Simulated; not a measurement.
For TeO2 (P2₁2₁2₁, No. 19), PBE-D4 (plane waves, PAW) gives:

| Property | Result |
|---|---|
| volume per atom | 15.16 Å³/atom |
| cohesive energy | 4.11 eV/atom |
| enthalpy of formation | -1.056 eV/atom |

Question: What does r²SCAN+rVV10 (plane waves, PAW) give for the same quantities?

Answer: 
- equilibrium volume per atom: 15.14 Å³/atom (is nearly the same)
- cohesive energy: 3.85 eV/atom (drops by 0.26 eV/atom)
- formation enthalpy: -1.115 eV/atom (moves by -0.059 eV/atom)

For comparison: equilibrium volume per atom 15.13 Å³/atom (measured, 296 K, copied from a table, unchecked, no zero-point or thermal correction; as tabulated in doi:10.1107/S2414314617017576).

Changes are worked out from the printed values.

Unless a cell is named, each level is at its own relaxed cell (PBE-D4 15.16, r²SCAN+rVV10 15.14 Å³/atom).

Levels without +SOC leave out spin–orbit coupling, which shifts energies and cells of such heavy elements.

The program's density-functional and Hartree–Fock values are scalar-relativistic unless marked +SOC, with PAW data made under PBE.
